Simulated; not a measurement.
# Si3N4, pressure series

The parent structure is a hypothetical cubic form of Si3N4 (space group I-43d, No. 220), not the known α, β or spinel phase.

```xyz
14
Lattice="-3.2274 3.2274 3.2274 3.2274 -3.2274 3.2274 3.2274 3.2274 -3.2274" Properties=species:S:1:pos:R:3 pbc="T T T"
N      1.8121     1.8121     1.8121
N      0.1984    -0.1984     3.0289
N      1.4152     4.6426    -1.4152
N      3.0289     0.1984    -0.1984
N     -1.4152     1.4152     4.6426
N      0.1984     0.1984     0.1984
N      4.6426    -1.4152     1.4152
N     -0.1984     3.0289     0.1984
Si     2.4205     3.2274    -1.6137
Si    -1.6137     2.4205     3.2274
Si     0.8068     3.2274     1.6137
Si     1.6137     0.8068     3.2274
Si     3.2274    -1.6137     2.4205
Si     3.2274     1.6137     0.8068
```

Cell and atoms are relaxed at each pressure.

The values are results of PBEsol, PAW, 420 eV (no SOC), not measurements.

| variant | width of the top valence band | smallest direct gap | electron mass | volume per atom |
|---|---|---|---|---|
| base | 1.23 eV | 4.14 eV | 0.75 mₑ along k, 0.50 mₑ across (off the special points) | 9.60 Å³ |
| pressure −2 GPa | 1.22 eV | 4.11 eV | 0.49 mₑ along k, 1.4 mₑ across (off the special points) | 9.68 Å³ |
| pressure −1 GPa | 1.23 eV | 4.12 eV | 0.48 mₑ along k, 1.3 mₑ across (off the special points) | 9.64 Å³ |
| pressure 0.3 GPa | 1.23 eV | 4.14 eV | 0.74 mₑ along k, 0.50 mₑ across (off the special points) | 9.59 Å³ |
| pressure 0.7 GPa | 1.23 eV | 4.15 eV | 0.76 mₑ along k, 0.51 mₑ across (off the special points) | 9.58 Å³ |
| pressure 1.5 GPa | 1.24 eV | 4.16 eV | 0.76 mₑ along k, 0.50 mₑ across (off the special points) | 9.55 Å³ |
| pressure 3 GPa | 1.24 eV | 4.17 eV | 0.76 mₑ along k, 0.50 mₑ across (off the special points) | 9.50 Å³ |
| pressure 5 GPa | 1.25 eV | 4.19 eV | 0.76 mₑ along k, 0.49 mₑ across (off the special points) | 9.43 Å³ |
| pressure 7.5 GPa | 1.26 eV | 4.22 eV | 0.85 mₑ along k, 0.60 mₑ across (off the special points) | 9.34 Å³ |
| pressure 10 GPa | … | … | 0.87 mₑ along k, 0.59 mₑ across (off the special points) | … |

Question: What belongs in the blanks?

Answer: 
- pressure 10 GPa, width of the top valence band: 1.27 eV
- pressure 10 GPa, smallest direct gap: 4.24 eV
- pressure 10 GPa, volume per atom: 9.26 Å³

Load acts through the strain it causes; cell and atoms are relaxed under it. Effective masses come from finite differences of ±0.01 Å⁻¹. Along k means along the line from Γ to the band edge. The edge is the lowest of the sampled k-points: a quarter of the way from Γ to H at −2 and −1 GPa, but halfway in the base, so the electron masses jump between them because they belong to different points, not because one valley changes shape. No phonon test of stability was made. No other phases were tried under pressure.
